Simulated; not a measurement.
Band offset of AlP/GaP (110) on AlP by the potential line-up, from a (110) superlattice of 7 layers of AlP and 7 of GaP (both in the zinc blende type), in-plane lattice that of AlP; the cell holds Al7P14Ga7. Offsets are the edge of GaP less that of AlP.

Levels used, each named beside its values: PBE (plane waves to 420 eV, PAW); HSE06 (plane waves to 420 eV, PAW). Geometries and values that name no level are of the first. Scalar-relativistic, without spin–orbit coupling; PBE gaps are too small against experiment. Its k-point mesh 6×5×1, Fermi–Dirac width 0.01 eV. HSE06 ran on meshes of its own (4×3×1, 5×4×5); its edges and gaps are taken over the mesh and over extra points off it, mostly where PBE has its edges.

| quantity (eV) | AlP | GaP |
|---|---|---|
| valence edge over the bulk's mean potential (HSE06) | 2.187 | 2.925 |
| conduction edge over the same (HSE06) | 4.504 | 5.251 |

In the superlattice the mean electrostatic potential energy in GaP lies -0.212 eV against that in AlP (PBE).

### Question
Work out the offsets and the type of alignment.

### Answer
Valence: 2.925 − (2.187) + (-0.212) = +0.53 eV. Conduction: 5.251 − (4.504) + (-0.212) = +0.53 eV. The junction is type II (staggered).
